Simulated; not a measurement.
**Nb: point defects**

The parent structure is an 8-atom supercell of Nb in the bcc (W type) structure (space group Im-3m, No. 229; a = 3.310 Å) at its relaxed geometry.

One neutral defect a cell, atoms relaxed at fixed cell.

Level of theory: PBE (PAW, no SOC), earlier PAW set.

```tsv
case	largest displacement of a host atom from its site in the perfect cell	pressure
perfect supercell	–	0.4 GPa
Li interstitial (started 1.65 Å from the nearest host atom)	0.23 Å	16.5 GPa
Nb interstitial (started 1.74 Å from the nearest host atom), symmetric start	0.50 Å	43.5 GPa
Cu on a Nb site	0.00 Å	-6.1 GPa
Li interstitial (started 1.74 Å from the nearest host atom)	0.23 Å	16.5 GPa
Nb interstitial (started 1.65 Å from the nearest host atom)	0.50 Å	43.5 GPa
```

In so small a cell the defect repeats every few ångströms: this is an ordered compound, not a dilute defect. Defects with a symmetric start kept the site's symmetry and may sit on a saddle; the others started slightly shaken. The final runs are not spin-polarised. An odd electron count without spin: LiNb8.
